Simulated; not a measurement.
# The (211) surface of zinc-blende ZnS in its 1x1 cell (cut with top plane S + Zn, bottom plane S + Zn), relaxed from an ideal cut (the real face may reconstruct), with unlike faces, outermost plane spacing 1.11 Å in the ideal cut

All values below come from PBE (plane waves to 420 eV, PAW).

Slab: 22 atoms, S11Zn11, 11.1 Å thick at the start; k 7x3x1, smearing 0.025 eV, dipole-corrected; all atoms relaxed; held to the start's symmetry, so lower structures may exist; no spin, no spin-orbit, no U.

```yaml
surface energy (mean of two unlike faces): 0.76 J/m²
surface energy before relaxation (mean of two unlike faces): 1.25 J/m²
ionisation potential (bulk valence edge below the top vacuum level): 6.45 eV
electron affinity (the ionisation potential less the bulk band gap): 4.44 eV
energy_released_by_relaxation: 2.22 eV
cost: very roughly 8 core-minutes
```
